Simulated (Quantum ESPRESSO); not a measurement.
## A self-consistent single point of a (111) slab of W (cut from a parent of space group no. 229; 12 atoms in the cell) with Quantum ESPRESSO

Computed with PBEsol, PseudoDojo standard norm-conserving (PBESOL) pseudopotentials (plane waves; Quantum ESPRESSO 7.5).

Input:

```fortran
&CONTROL
   calculation = 'scf',
   prefix = 'w',
   outdir = './tmp/',
   pseudo_dir = './',
   verbosity = 'high',
   tprnfor = .true.,
   tstress = .true.,
/
&SYSTEM
   ibrav = 0,
   nat = 12,
   ntyp = 1,
   ecutwfc = 75,
   occupations = 'smearing',
   smearing = 'cold',
   degauss = 0.0073499,
/
&ELECTRONS
   conv_thr = 1e-10,
   mixing_beta = 0.3,
/
ATOMIC_SPECIES
W    183.8400  W.upf
CELL_PARAMETERS {bohr}
   8.557330967     0.000000000     0.000000000
   4.278665484     7.410866006     0.000000000
   0.000000000     0.000000000    41.700775365
ATOMIC_POSITIONS {angstrom}
W     5.094387601    2.941246053    6.915145060
W     2.830215334    1.634025585    6.000000356
W     2.830215334    1.634025585    8.745555837
W     0.566043067    0.326805117    7.830344932
W     0.566043067    0.326805117   10.575955581
W     5.094387601    2.941246053    9.660744676
W     5.094387601    2.941246053   12.406355325
W     2.830215334    1.634025585   11.491144419
W     2.830215334    1.634025585   14.236755068
W     0.566043067    0.326805117   13.321544163
W     0.566043067    0.326805117   16.067099644
W     5.094387601    2.941246053   15.151954940
K_POINTS {automatic}
7 7 1  0 0 0
```

The program printed (abridged):

```
     Message from routine setup:
     using ibrav=0 with symmetry is DISCOURAGED, use correct ibrav instead
     G-vector sticks info
     --------------------
     sticks:   dense  smooth     PW     G-vecs:    dense   smooth      PW
     Sum        1519    1519    433               232099   232099   34693

     bravais-lattice index     =            0
     lattice parameter (alat)  =       8.5573  a.u.
     unit-cell volume          =    2644.5478 (a.u.)^3
     number of atoms/cell      =           12
     number of atomic types    =            1
     number of electrons       =       168.00
     number of Kohn-Sham states=          101
     kinetic-energy cutoff     =      75.0000  Ry
     charge density cutoff     =     300.0000  Ry
     scf convergence threshold =      1.0E-10
     mixing beta               =       0.3000
     number of iterations used =            8  plain     mixing
     Exchange-correlation= PBESOL
                           (   1   4  10   8   0   0   0)

     crystal axes: (cart. coord. in units of alat)
               a(1) = (   1.000000   0.000000   0.000000 )
               a(2) = (   0.500000   0.866025   0.000000 )
               a(3) = (   0.000000   0.000000   4.873105 )

     reciprocal axes: (cart. coord. in units 2 pi/alat)
               b(1) = (  1.000000 -0.577350  0.000000 )
               b(2) = (  0.000000  1.154701  0.000000 )
               b(3) = (  0.000000  0.000000  0.205208 )

     ./W.upf
     Pseudo is Norm-conserving + core correction, Zval = 14.0
     Using radial grid of 1396 points,  8 beta functions with:

     atomic species   valence    mass     pseudopotential
     W                14.00   183.84000     W ( 1.00)

     12 Sym. Ops., with inversion, found (10 have fractional translation)

   Cartesian axes

     site n.     atom                  positions (alat units)
         1        W      tau(   1) = (   1.1250000   0.6495191   1.5270802  )
   [... lines left out; the sites below are from the next table, in crystal (fractional) coordinates ...]
         9        W      tau(   9) = (  0.4166667  0.4166667  0.6451575  )
        10        W      tau(  10) = (  0.0833333  0.0833333  0.6036835  )
        11        W      tau(  11) = (  0.0833333  0.0833333  0.7281020  )
        12        W      tau(  12) = (  0.7500000  0.7500000  0.6866310  )

     number of k points=     8  Marzari-Vanderbilt smearing, width (Ry)=  0.0073
                       cart. coord. in units 2pi/alat
        k(    1) = (   0.0000000   0.0000000   0.0000000), wk =   0.0408163
        k(    2) = (   0.0000000   0.1649572   0.0000000), wk =   0.2448980
        k(    3) = (   0.0000000   0.3299144   0.0000000), wk =   0.2448980
        k(    4) = (   0.0000000   0.4948717   0.0000000), wk =   0.2448980
        k(    5) = (   0.1428571   0.2474358   0.0000000), wk =   0.2448980
        k(    6) = (   0.1428571   0.4123930   0.0000000), wk =   0.4897959
        k(    7) = (   0.1428571  -0.5773503   0.0000000), wk =   0.2448980
        k(    8) = (   0.2857143  -0.6598289   0.0000000), wk =   0.2448980

     Dense  grid:   232099 G-vectors     FFT dimensions: (  48,  48, 240)

     Initial potential from superposition of free atoms

     starting charge     167.9944, renormalised to     168.0000

     negative rho (up, down):  3.294E-05 0.000E+00
     Self-consistent Calculation

     iteration #  1     ecut=    75.00 Ry     beta= 0.30
     Davidson diagonalization with overlap

---- Real-time Memory Report at c_bands before calling an iterative solver
           760 MiB given to the printing process from OS
           688 MiB allocation reported by mallinfo(arena+hblkhd)
------------------
     ethr =  1.00E-02,  avg # of iterations =  2.4

     negative rho (up, down):  1.737E-06 0.000E+00

     total energy              =   -1817.31911365 Ry
     estimated scf accuracy    <       4.65480476 Ry

     iteration #  2     ecut=    75.00 Ry     beta= 0.30
     Davidson diagonalization with overlap

---- Real-time Memory Report at c_bands before calling an iterative solver
           879 MiB given to the printing process from OS
           762 MiB allocation reported by mallinfo(arena+hblkhd)
------------------
     ethr =  2.77E-03,  avg # of iterations =  9.5

     total energy              =   -1807.06343774 Ry
     estimated scf accuracy    <     455.88184825 Ry

   [... lines left out ...]
------------------
     ethr =  2.77E-03,  avg # of iterations =  8.8

     total energy              =   -1819.17703610 Ry
     estimated scf accuracy    <       1.10601572 Ry

   [... 16 blocks of this kind left out ...]

     iteration # 20     ecut=    75.00 Ry     beta= 0.30
     Davidson diagonalization with overlap

---- Real-time Memory Report at c_bands before calling an iterative solver
          1012 MiB given to the printing process from OS
           819 MiB allocation reported by mallinfo(arena+hblkhd)
------------------
     ethr =  2.07E-13,  avg # of iterations =  3.0

     total energy              =   -1819.21421988 Ry
     estimated scf accuracy    <          1.0E-10 Ry

     iteration # 21     ecut=    75.00 Ry     beta= 0.30
     Davidson diagonalization with overlap

---- Real-time Memory Report at c_bands before calling an iterative solver
          1012 MiB given to the printing process from OS
           819 MiB allocation reported by mallinfo(arena+hblkhd)
------------------
     ethr =  1.00E-13,  avg # of iterations =  2.2
     End of self-consistent calculation

          k = 0.0000 0.0000 0.0000 ( 29053 PWs)   bands (ev):

   -65.3769 -65.3623 -65.3238 -65.2969 -65.2389 -65.2386 -65.2233 -65.2207
   -65.2168 -65.1553 -65.0125 -65.0124 -29.8369 -29.8318 -29.8268 -29.8268
   -29.8007 -29.8007 -29.7907 -29.7907 -29.7530 -29.7219 -29.7219 -29.6439
   -29.5812 -29.5784 -29.5784 -29.5053 -29.4775 -29.4775 -29.4091 -29.4091
   -29.3865 -29.3271 -29.2685 -29.2685 -29.1714 -29.1315 -29.1315 -29.1237
   -29.1060 -29.0093 -29.0093 -28.9942 -28.9153 -28.9153 -28.9139 -28.9139
    -0.2566   0.9038   2.4358   3.4862   3.4862   4.0451   4.3209   4.3209
     5.0800   5.0941   5.3536   5.3536   5.4631   5.6963   5.6963   5.7217
     5.7217   6.0471   6.0471   6.1266   6.1266   6.2256   6.3363   6.4462
     6.4462   6.9857   6.9857   7.2671   7.3506   7.3506   7.6341   7.6341
     7.7120   7.7120   7.8461   8.3800   8.6956   9.7758  10.1048  10.2837
    10.2837  10.3067  10.3067  10.8354  10.8354  10.8662  10.8662  11.1563
    11.1563  11.5402  11.5402  11.7792  11.7792

     occupation numbers
     1.0000   1.0000   1.0000   1.0000   1.0000   1.0000   1.0000   1.0000
     1.0000   1.0000   1.0000   1.0000   1.0000   1.0000   1.0000   1.0000
     1.0000   1.0000   1.0000   1.0000   1.0000   1.0000   1.0000   1.0000
     1.0000   1.0000   1.0000   1.0000   1.0000   1.0000   1.0000   1.0000
     1.0000   1.0000   1.0000   1.0000   1.0000   1.0000   1.0000   1.0000
     1.0000   1.0000   1.0000   1.0000   1.0000   1.0000   1.0000   1.0000
     1.0000   1.0000   1.0000   1.0000   1.0000   1.0000   1.0000   1.0000
     1.0000   1.0000   1.0000   1.0000   1.0000   1.0000   1.0000   1.0000
     1.0000   1.0000   1.0000   1.0000   1.0000   1.0000   1.0000   1.0000
     1.0000   1.0000   1.0000   1.0000   1.0000   1.0000   1.0000   1.0000
     1.0000   1.0000   1.0000   1.0000   1.0725   0.0000   0.0000   0.0000
     0.0000   0.0000   0.0000   0.0000   0.0000   0.0000   0.0000   0.0000
     0.0000   0.0000   0.0000   0.0000   0.0000

          k = 0.0000 0.1650 0.0000 ( 28989 PWs)   bands (ev):

   [... lines left out ...]
     the Fermi energy is     8.8175 ev
!    total energy              =   -1819.21421988 Ry
   [... lines left out ...]

     convergence has been achieved in  21 iterations

     Forces acting on atoms (cartesian axes, Ry/au):

     atom    1 type  1   force =    -0.00000000   -0.00000000    0.01640242
     atom    2 type  1   force =     0.00000000    0.00000000    0.12455391
     atom    3 type  1   force =     0.00000000   -0.00000000   -0.04385428
     atom    4 type  1   force =    -0.00000000    0.00000000   -0.04026195
     atom    5 type  1   force =     0.00000000    0.00000000   -0.00023424
     atom    6 type  1   force =    -0.00000000   -0.00000000   -0.02591087
     atom    7 type  1   force =     0.00000000    0.00000000    0.02591087
     atom    8 type  1   force =     0.00000000    0.00000000    0.00023424
     atom    9 type  1   force =     0.00000000    0.00000000    0.04026195
     atom   10 type  1   force =     0.00000000    0.00000000    0.04385428
     atom   11 type  1   force =     0.00000000   -0.00000000   -0.12455391
     atom   12 type  1   force =     0.00000000    0.00000000   -0.01640242

     Total force =     0.199992     Total SCF correction =     0.000045

          total   stress  (Ry/bohr**3)                   (kbar)     P=     -101.17
  -0.00072358   0.00000000   0.00000000         -106.44        0.00        0.00
   0.00000000  -0.00072358   0.00000000            0.00     -106.44        0.00
   0.00000000   0.00000000  -0.00061604            0.00        0.00      -90.62

   JOB DONE.
```

The run converged in 21 iterations.

The starting cell comes from a database of computed structures (which also holds hypothetical and non-ambient phases and stackings), without a prior relaxation at this level. The slab is cut from that crystal, and its faces are unrelaxed. Its lattice was rescaled in the plane by a random factor within 2.5 % of one. Spin polarisation is off. Forces in this geometry exceed 1 eV/Å.

Cost on one core of a shared machine: roughly 10 min.
